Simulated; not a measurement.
A computed series for Ba: response to strain

Start from Ba in the bcc (W type) structure (space group Im-3m, No. 229; a = 5.024 Å; relaxed with 0.1 eV smearing). Axes: x, y, z lie along the cube axes.

Strains are applied to the cell and any free atomic positions relax.

Computed with PBE (PAW, no spin-orbit coupling).

Notes on the quantities. pressure: mean of the normal stresses, compression positive; energy relative to the base: free energy F.

| change | pressure | energy relative to the base | volume per atom |
|---|---|---|---|
| base | 0.0 GPa | 0 meV/atom | 63.41 Å³ |
| uniaxial strain ε_zz = −3.00 % | 0.3 GPa | +2.2 meV/atom | 61.51 Å³ |
| uniaxial strain ε_zz = −2.50 % | 0.2 GPa | [?] | 61.82 Å³ |
| uniaxial strain ε_zz = −2.00 % | 0.2 GPa | +1.0 meV/atom | 62.14 Å³ |
| uniaxial strain ε_zz = −1.50 % | 0.1 GPa | +0.5 meV/atom | 62.46 Å³ |
| uniaxial strain ε_zz = −1.00 % | 0.1 GPa | +0.2 meV/atom | 62.78 Å³ |
| uniaxial strain ε_zz = −0.50 % | 0.0 GPa | +0.1 meV/atom | 63.09 Å³ |
| uniaxial strain ε_zz = +1.50 % | -0.1 GPa | +0.5 meV/atom | 64.36 Å³ |
| uniaxial strain ε_zz = +2.50 % | -0.2 GPa | +1.3 meV/atom | 64.99 Å³ |
| uniaxial strain ε_zz = +3.00 % | -0.2 GPa | +1.9 meV/atom | 65.31 Å³ |

Task: What belongs in the blanks?

Result: 
- uniaxial strain ε_zz = −2.50 %, energy relative to the base: +1.5 meV/atom

No phonon test of stability was made.
